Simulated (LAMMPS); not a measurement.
Size effects in liquid Si (melted from the diamond structure) at 1860 K and zero pressure.

Computed with classical MD, pair style meam, file library.meam (library.meam-Si); code LAMMPS.

```
atoms                volume  first peak of g(r)                      D(Si)  rough cost (core-seconds per simulated ps)
-----  --------------------  ------------------  -------------------------  ------------------------------------------
64     20.40 ± 0.03 Å³/atom  2.59 Å, height 2.6  (3.3 ± 0.5) × 10^-5 cm²/s                                        0.22
216    20.36 ± 0.01 Å³/atom  2.62 Å, height 2.5  (3.9 ± 0.3) × 10^-5 cm²/s                                         1.0
1000   20.35 ± 0.01 Å³/atom  2.62 Å, height 2.4  (4.3 ± 0.2) × 10^-5 cm²/s                                           5
```

Periodic images slow diffusion in small cells, by a term that falls as 1/L. Costs are rough.

Caution: the potential MEAM library.meam-Si is a first-neighbour MEAM set with a 4 Å cutoff, used here without a parameter file and away from the static properties it was fitted to.

Caution: a run this short can hold a crystal over, or a liquid under, the potential's own melting point, which these runs don't give.

Errors of D are the spread over four groups of atoms in one short run; a floor of about 5 %, a picked value, is safer.

The ± values are statistical; the model's systematic error is not in them. The peak of g(r) has no error bar here, and its small changes in place and height may be sampling noise, not a size effect.
